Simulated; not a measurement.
CH3 on the 1x1 (110) surface of bcc Mo, one in a 2x2 cell, energies for each (28.3 Å²). Energies are against CH4(g) − ½ H2(g), without zero-point or thermal terms; each row is named by its start. No converged result for: 2 more starts.

Calculation: PBE (plane waves to 420 eV, PAW).

Set-up: 20 atoms, 6.5 Å thick at the start under the adsorbate (thin: gaps and levels are the slab's own); mesh 6x6x1; 0.1 eV smearing; dipole correction on; 8 atoms held, the rest relaxed; each run with such symmetry as its start has; spin where the adsorbate may keep a moment, no spin-orbit, no U, no dispersion correction.

A negative adsorption energy means that the adsorbate is more stable on the surface than in its reference. Starts that drift may end in the same place. Heights count from the host atoms within 0.3 Å of the top one.

| starting site | E_ads (eV) | height (Å) | nearest host atom (Å) | bonded to | Δ work function (eV) | lateral drift (Å) | moment (μB) |
|---|---|---|---|---|---|---|---|
| top Mo | 0.03 | 1.74 | Mo 2.29 | 3 Mo | -0.91 | 1.5 | 0.0 |
| bridge Mo-Mo (span 3.2 Å) | 0.03 | 1.74 | Mo 2.29 | 3 Mo | -0.91 | 0.8 | – |
